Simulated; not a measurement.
The parent structure is TiC in the rock salt structure (space group Fm-3m, No. 225; a = 4.333 Å; relaxed with 0.1 eV smearing). Axes: x, y, z lie along the cube axes.

The values are results of Kohn–Sham DFT with the PBE functional, run with PAW and 420 eV plane waves, scalar-relativistic without spin-orbit coupling, not measurements.

It is then changed as follows: a pure shear with ε_xy = ε_yx = 0.0200, atoms relaxed at fixed cell.

Task: Predict the stress tensor and what it implies for the stiffness.

Result: Stress of the strained cell less that of the base (GPa, compression positive):
```
    0.1    -6.8     0.0
   -6.8     0.1     0.0
    0.0     0.0     0.1
```

Then −Δσ/γ with γ = 2ε = 0.0400 gives secant stiffness values (nonlinear terms included at this strain): C66 ≈ 169 GPa.

As a check, the harmonic strain energy −½ V₀ Δσ:ε is 8.6 meV/atom; the computed energy rise is 8.6 meV/atom.

Stability against distortions was not tested. The final runs are not spin-polarised.
